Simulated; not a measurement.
Co on the Al site (Co_Al) in corundum: one set of geometries, relaxed with PBE, evaluated (PAW, plane waves to 420 eV, 500 eV under r2SCAN) with PBE, r2SCAN.

Set-up: 120-site cell; 2×2×2 Γ-centred k-points; start: the Al site; charged states image-corrected; no Hubbard U; total moments of 0, 1 (low-spin Co(II)) and 2 μB at charges 0, −1 and −2, the lowest states found with PBE and the only ones run with r2SCAN, so a high-spin state at charge −1 isn't ruled out there; energies good to tenths of an eV; flagged in the runs: a host whose relaxation on this sampling wasn't shown to rest, a strain field that reaches the edge of the cell.

| quantity | PBE | r2SCAN |
|---|---|---|
| host gap (eV) | 5.85 | 6.73 |
| ε(0/−1) above the VBM (eV) | 3.46 | 3.51 |
| ε(−1/−2) above the VBM (eV) | 4.73 | 5.06 |
| neutral formation energy against fcc Al, hcp Co, ferromagnetic (eV) | 5.23 | 5.17 |
| largest moment on one atom at charge −1 (μB) | 0.84 | 0.86 |
| largest moment on one atom at charge −2 (μB) | 1.74 | 1.77 |

PBE narrows the gap by 0.88 eV against r2SCAN and puts the two acceptor levels 0.19 eV lower above the valence-band maximum on average.

The program is a first-principles code.
